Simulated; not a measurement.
A structure of Ti(Al,Ga) alloy cell Al3GaTi4 (CuAu (L1_0) type start) off equilibrium:

```xyz
16
Lattice="5.6282 0.0000 4.0813 0.0000 5.6267 4.0813 0.0000 -5.6267 4.0813" Properties=species:S:1:pos:R:3 pbc="T T T"
Ti     1.4070    -1.3982     6.1219
Ti     1.4070     1.3982     2.0406
Ti     1.4070     1.3982     6.1219
Ti     1.4070    -1.3982     2.0406
Ti     4.2211    -1.3943     6.1578
Ti     4.2211     1.3944     6.1578
Ti     4.2211    -4.2324     6.0860
Ti     4.2211     4.2324     6.0860
Al    -0.0012    -2.8322     4.0813
Al    -0.0177     0.0000     0.0000
Ga     0.0299     0.0000     4.0813
Al    -0.0012     2.8322     4.0813
Al     2.8153    -2.7946     4.0813
Al     2.8318     0.0000     4.0813
Ga     2.7842     0.0000     8.1626
Al     2.8153     2.7946     4.0813
```

These are PBE (plane waves to 420 eV, PAW) values and carry that method's errors. Spin–orbit coupling is left out; the runs are not spin-polarised. Its k-point mesh 6×6×6, Fermi–Dirac width 0.05 eV.

**Question.** What forces act on the atoms (eV/Å, in the order given), and what is the pressure?

**Answer.** 
```csv
atom,Fx,Fy,Fz
Ti1,0.000,-0.091,0.000
Ti2,0.000,0.091,0.000
Ti3,0.000,0.091,0.000
Ti4,0.000,-0.091,0.000
Ti5,0.000,-0.117,-0.057
Ti6,0.000,0.117,-0.057
Ti7,0.000,0.117,0.057
Ti8,0.000,-0.117,0.057
Al9,0.002,-0.040,0.000
Al10,-0.042,0.000,0.000
Ga11,0.045,0.000,0.000
Al12,0.002,0.040,0.000
Al13,-0.002,0.040,0.000
Al14,0.042,0.000,0.000
Ga15,-0.045,0.000,0.000
Al16,-0.002,-0.040,0.000
```

Pressure: -0.35 GPa.
